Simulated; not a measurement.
Start of a relaxation of a one-dimensional LiF body, 16 atoms a period:

```
CELL_PARAMETERS angstrom
     16.00000     0.00000     0.00000
      0.00000    16.00000     0.00000
      0.00000     0.00000     3.84000
ATOMIC_POSITIONS crystal
  Li 0.65208 0.50000 0.00000
  F  0.60754 0.60754 0.00000
  Li 0.50000 0.65208 0.00000
  F  0.39246 0.60754 0.00000
  Li 0.34792 0.50000 0.00000
  F  0.39246 0.39246 0.00000
  Li 0.50000 0.34792 0.00000
  F  0.60754 0.39246 0.00000
  F  0.65208 0.50000 0.50000
  Li 0.60754 0.60754 0.50000
  F  0.50000 0.65208 0.50000
  Li 0.39246 0.60754 0.50000
  F  0.34792 0.50000 0.50000
  Li 0.39246 0.39246 0.50000
  F  0.50000 0.34792 0.50000
  Li 0.60754 0.39246 0.50000
```

Level of theory: PBE (plane waves to 420 eV, PAW). Mesh 1×1×8. No spin polarisation. One-dimensional cell, images about 11 Å apart. A hypothetical model. Fermi–Dirac width 0.02 eV. Atoms and the period are free.

Question: What does it relax into, and how much energy is released?

Answer: The free energy falls by 0.161 eV a period.

```
CELL_PARAMETERS angstrom
     16.00000     0.00000     0.00000
      0.00000    16.00000     0.00000
      0.00000     0.00000     3.78248
ATOMIC_POSITIONS crystal
  Li 0.65415 0.50000 0.00000
  F  0.61247 0.61247 0.00000
  Li 0.50000 0.65415 0.00000
  F  0.38753 0.61247 0.00000
  Li 0.34585 0.50000 0.00000
  F  0.38753 0.38753 0.00000
  Li 0.50000 0.34585 0.00000
  F  0.61247 0.38753 0.00000
  F  0.65907 0.50000 0.50000
  Li 0.60900 0.60900 0.50000
  F  0.50000 0.65907 0.50000
  Li 0.39100 0.60900 0.50000
  F  0.34093 0.50000 0.50000
  Li 0.39100 0.39100 0.50000
  F  0.50000 0.34093 0.50000
  Li 0.60900 0.39100 0.50000
```
